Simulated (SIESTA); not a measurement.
A self-consistent single point of BAs (R3m, 2 atoms in the cell) with SIESTA.

Computed with GGA PBE, numerical atomic orbitals DZP, PseudoDojo PBE standard norm-conserving potentials (rewritten from UPF to PSML) (SIESTA).

```
CELL_PARAMETERS angstrom
      0.00000     2.38283     2.38283
      2.38283     0.00000     2.38283
      2.38283     2.38283     0.00000
ATOMIC_POSITIONS crystal
  B  0.00606 0.00606 0.00606
  As 0.25000 0.25000 0.25000
```

Reference input (self-consistent single point, DFT, GGA PBE, numerical atomic orbitals DZP, PseudoDojo PBE standard norm-conserving potentials (rewritten from UPF to PSML)): XC.functional = GGA; XC.authors = PBE; potentials = PseudoDojo PBE standard; PAO.BasisSize = DZP; PAO.EnergyShift = 0.005 Ry; MeshCutoff = 400 Ry; kgrid.MonkhorstPack = 4 4 4; OccupationFunction = FD; ElectronicTemperature = 20 meV; MaxSCFIterations = 150; SCF.Mixer.Method = Broyden; SCF.Mixer.Weight = 0.1. This run's input differs from it in these lines:

```diff
@@ -28,5 +28,5 @@
 %block kgrid.MonkhorstPack
-    4   0   0  0.0
-    0   4   0  0.0
-    0   0   4  0.0
+    5   0   0  0.0
+    0   5   0  0.0
+    0   0   5  0.0
 %endblock kgrid.MonkhorstPack
```

Log, with long lists cut:

```
        iscf     Eharris(eV)        E_KS(eV)     FreeEng(eV)     dDmax    Ef(eV) dHmax(eV)
   scf:    1    -2958.524380    -2964.566632    -2964.566632  1.750730 -4.621338  2.949369
   scf:    2    -2965.159423    -2964.875110    -2964.875110  0.045350 -4.022534  2.240396
   scf:    3    -2965.478525    -2965.300580    -2965.300580  0.154529 -4.054133  0.201218
   scf:    4    -2965.300566    -2965.300618    -2965.300618  0.004475 -4.066328  0.187402
   scf:    5    -2965.302448    -2965.301618    -2965.301618  0.020386 -3.810354  0.031026
   [... 2 lines left out ...]
   scf:    8    -2965.301721    -2965.301704    -2965.301704  0.001367 -3.827724  0.003977
   scf:    9    -2965.301706    -2965.301705    -2965.301705  0.000340 -3.830174  0.000863
   scf:   10    -2965.301705    -2965.301705    -2965.301705  0.000056 -3.830417  0.000139
   scf:   11    -2965.301705    -2965.301705    -2965.301705  0.000007 -3.830438  0.000123
SCF Convergence by DM+H criterion
max |DM_out - DM_in|         :     0.0000067123
max |H_out - H_in|      (eV) :     0.0001230643
SCF cycle converged after 11 iterations

Using DM_out to compute the final energy and forces

siesta: E_KS(eV) =            -2965.3017

siesta: E_KS - E_eggbox =     -2965.3017

siesta: Atomic forces (eV/Ang):
     1   -0.560280   -0.560280   -0.560280
     2    0.559777    0.559777    0.559777
   Tot   -0.000503   -0.000503   -0.000503
   Max    0.560280
   Res    0.560029    sqrt( Sum f_i^2 / 3N )
   Max    0.560280    constrained

Stress tensor Voigt[x,y,z,yz,xz,xy] (kbar):      -83.85      -83.85      -83.85      -16.08      -16.08      -16.08
(Free)E + p*V (eV/cell)    -2963.8855
Target enthalpy (eV/cell)    -2965.3017

siesta: Program's energy decomposition (eV):
siesta: FreeEng =     -2965.301705

   [... lines left out ...]
siesta:    -0.052336   -0.010037   -0.010037
siesta:    -0.010037   -0.052336   -0.010037
siesta:    -0.010037   -0.010037   -0.052336

siesta: Cell volume =         27.058840 Ang**3

siesta: Pressure (static):
siesta:                Solid            Molecule  Units
siesta:           0.00057001          0.00030796  Ry/Bohr**3
siesta:           0.05233636          0.02827542  eV/Ang**3
siesta:          83.85208572         45.30221748  kBar
```

The run converged in 11 iterations. Against the reference run the free energy falls by 61.1 meV/atom, the pressure hardly changes (8.44 to 8.39 GPa), the largest force goes from 0.994 to 0.970 eV/Å and the gap on the mesh goes from 1.415 to 1.212 eV.

The starting cell has typed, rounded lattice constants, without a prior relaxation at this level. Its lattice was rescaled by up to half a per cent. One atom was moved a little off its site on purpose. Values carry the incompleteness of an atom-centred basis. With a pressure of about 8 GPa the cell is away from its equilibrium volume at this level.

Cost on one core of a shared machine: roughly 30 s.
